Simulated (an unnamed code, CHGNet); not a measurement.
MgO2H2 (P-3m1, No. 164): properties by level of theory

```csv
level (code),lattice parameter a (Å),c axis length (Å)
CHGNet-r²SCAN,(withheld),4.616
PBE (unnamed code),(withheld),4.832
PBE-D3(BJ) (unnamed code),3.159,4.609
r²SCAN+rVV10 (unnamed code),3.134,4.613
Hartree–Fock (unnamed code),3.143,5.302
```

Problem. Fill in the missing entries.

Solution. 
- CHGNet-r²SCAN, lattice parameter a (Å): 3.139
- PBE (unnamed code), lattice parameter a (Å): 3.191

Caveats: plain PBE and Hartree–Fock lack the dispersion that helps to bind the layers along c. The unnamed code's density-functional and Hartree–Fock values are scalar-relativistic unless marked +SOC, with PAW data made under PBE.

Static lattice: no zero-point or thermal effects.
